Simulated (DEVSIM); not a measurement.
System: TiN/SiO2/p-GaSb capacitor, at 300 K.

```csv
layer (left to right),material,thickness (nm),Na (cm⁻³)
1,SiO2,1.70,-
2,GaSb,4500,1.8e16
```

Metal gate on the left, work function 4.7 eV. Fixed charge at the semiconductor interface 1.7e12 cm⁻² (in units of +e); no interface traps.

The device is made up for the run: typed textbook-type constants, with dimensions and the other settings drawn at random. Values at 300 K.

```csv
parameter,SiO2,GaSb
gap (eV),9,0.726
affinity (eV),0.9,4.06
permittivity,3.9,15.7
Nc (cm⁻³),-,2.1e17
Nv (cm⁻³),-,1.8e19
```

DEVSIM, 1D Poisson equation in equilibrium, Boltzmann statistics, complete ionisation; no quantum confinement or tunnelling. Metal contacts follow the ideal Schottky-Mott rule: no Fermi-level pinning, no interface dipoles.

Q: Tabulate band edges, carrier densities and field at 0.25 V on the gate.

A: Energies count from the Fermi level of the right contact; mesh points crowd at the junctions.

| x (μm) | Ec (eV) | Ev (eV) | n (cm⁻³) | p (cm⁻³) | field (V/cm) |
|---|---|---|---|---|---|
| 0.000 | 3.550 | -5.450 | < 1e2 | < 1e2 | -660000 |
| 0.0007604 | 3.500 | -5.500 | < 1e2 | < 1e2 | -660000 |
| 0.001391 | 3.458 | -5.542 | < 1e2 | < 1e2 | -660000 |
| 0.002342 | 0.280 | -0.446 | 4.2e12 | 5.8e11 | 32000 |
| 0.005356 | 0.289 | -0.437 | 2.9e12 | 8.3e11 | 31000 |
| 0.01069 | 0.306 | -0.420 | 1.5e12 | 1.6e12 | 30000 |
| 0.02193 | 0.338 | -0.388 | 4.4e11 | 5.4e12 | 28000 |
| 0.05768 | 0.423 | -0.303 | 1.6e10 | 1.5e14 | 20000 |
| 0.1169 | 0.508 | -0.218 | 6.1e8 | 4.0e15 | 8900 |
| 0.2459 | 0.546 | -0.180 | 1.4e8 | 1.7e16 | 370 |
| 0.5175 | 0.547 | -0.179 | 1.3e8 | 1.8e16 | ≈ 0 |
| 1.382 | 0.547 | -0.179 | 1.3e8 | 1.8e16 | ≈ 0 |
| 2.727 | 0.547 | -0.179 | 1.3e8 | 1.8e16 | ≈ 0 |
| 3.631 | 0.547 | -0.179 | 1.3e8 | 1.8e16 | ≈ 0 |
| 4.177 | 0.547 | -0.179 | 1.3e8 | 1.8e16 | ≈ 0 |
| 4.348 | 0.547 | -0.179 | 1.3e8 | 1.8e16 | ≈ 0 |
| 4.429 | 0.547 | -0.179 | 1.3e8 | 1.8e16 | ≈ 0 |
| 4.468 | 0.547 | -0.179 | 1.3e8 | 1.8e16 | ≈ 0 |
| 4.490 | 0.547 | -0.179 | 1.3e8 | 1.8e16 | ≈ 0 |
| 4.497 | 0.547 | -0.179 | 1.3e8 | 1.8e16 | ≈ 0 |
| 4.500 | 0.547 | -0.179 | 1.3e8 | 1.8e16 | ≈ 0 |
| 4.502 | 0.547 | -0.179 | 1.3e8 | 1.8e16 | ≈ 0 |
